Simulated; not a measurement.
## A computed series for Ir: response to strain and stress

The parent structure is Ir in the fcc (Cu type) structure (space group Fm-3m, No. 225; a = 3.8708 Å). Axes: x, y, z lie along the cube axes.

Atoms relax in every strained cell; under biaxial strain the out-of-plane vector relaxes, under stress the whole cell.

Level of theory: PBE (plane waves to 420 eV, PAW, without spin-orbit coupling).

Base values:

The pressure comes out as 0.0 GPa.

The aim is a pressure between -5.8 GPa and -5.0 GPa. Which of these changes reaches it?
(A) isotropic strain +0.55 %
(B) biaxial strain −1.43 %, plane normal [001]
(C) tensor shear ε_yz = −0.94 %

A, isotropic strain +0.55 %. It gives -5.5 GPa; biaxial strain −1.43 %, plane normal [001] gives 6.6 GPa; tensor shear ε_yz = −0.94 % gives 0.2 GPa. Changes not listed may reach it too

Relaxations can't break the symmetry they start with, and stability was not tested.

The program is a code for electronic structure.
